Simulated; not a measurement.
This concerns the surface energy of the W(110) slab, the mean of its two faces. Reaction: 7 W (bcc) → cell A.

Cell A: a slab of W (bcc, Im-3m) cut along (110), 7 atoms, oblique cell of 3.18 × 2.76 Å (7.2 Å²), symmetry Cmmm, 13.4 Å thick under 16 Å of vacuum, in-plane vectors held at the crystal's; planes from bottom to top: W × 7; all atoms within 0.5 Å of the crystal's sites, so no reconstruction; spin state with PBE: run without spin, k-point mesh 18×20×1.
```
W
1.0
    3.18384     0.00000     0.00000
    1.59192     2.25131     0.00000
    0.00000     0.00000    29.50787
W
7
Direct
  0.00000   0.00000   0.27363
  0.50000   0.00000   0.34717
  0.00000   0.00000   0.42371
  0.50000   0.00000   0.50000
  0.00000   0.00000   0.57629
  0.50000   0.00000   0.65283
  0.00000   0.00000   0.72637
```

Reference: W (bcc, Im-3m), 1 atom in the cell, a perfect crystal on lattice vectors that match the other cells'; spin state with PBE: run without spin, k-point mesh 18×20×20 on the run's own vectors.

Plane-wave PAW calculations with the program, its PAW set soft_1, cutoff 420 eV, 500 eV for r2SCAN. The structures are at rest with PBE, within the held lattices; other levels are single points on them. Neutral cells; Fermi-Dirac smearing of at most 0.10 eV in the solids, energies taken to zero width. The lattices are those relaxed with PBE, so at other levels the solids can be strained, which adds to the spread. A dispersion term (D3(BJ), or D4 for r2SCAN) was computed beside these levels and is taken off wherever the name lacks it. Static lattices, no vibrational contributions. The structures are the rest points that the relaxations reached, not proven lowest. The runs are scalar-relativistic, without spin-orbit coupling. Values are for these cell sizes.

Q: Give the value at the level r2SCAN.

A: 3.55 J/m², for 7 W (bcc) → cell A.

Q: What do the other levels give, and how wide is the spread?

A: 
```csv
Functional,value (J/m²),less r2SCAN
PBE+D3(BJ),4.13,0.58
r2SCAN+D4,3.82,0.27
```

The levels span 0.58 J/m², from r2SCAN (3.55) to PBE+D3(BJ) (4.13).
